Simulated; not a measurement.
For HfB (model structure, started from the WC type, P-6m2, No. 187, 2 atoms in the cell), PBEsol (PAW) gives:

| Property | Result |
|---|---|
| lattice parameter a | 3.186 Å |
| lattice parameter c | 3.260 Å |
| bulk modulus | 150 GPa |
| cohesive energy | 6.65 eV/atom |

Problem. What does r²SCAN (PAW) give for the same quantities?

Solution. 
- lattice constant a: 3.237 Å (rises by 1.6 %)
- lattice parameter c: 3.247 Å (falls by 0.4 %)
- bulk modulus: 143 GPa (decreases by 4.7 %)
- cohesive energy: 6.05 eV/atom (falls by 0.60 eV/atom)

Changes are worked out from the printed values.

Unless a cell is named, each level is at its own relaxed cell (PBEsol 14.33, r²SCAN 14.73 Å³/atom).

Levels without +SOC leave out spin–orbit coupling, which shifts energies and cells of such heavy elements.

Caveats: the bulk modulus is −V dP/dV from two relaxed cells at ±2 % in volume (PBEsol, r²SCAN). The program's density-functional and Hartree–Fock values are scalar-relativistic unless marked +SOC, with PAW data made under PBE.

A model structure was made by putting elements into a prototype or built by hand; it is no filed structure, need not be a known phase, and can be a saddle point held by its symmetry.
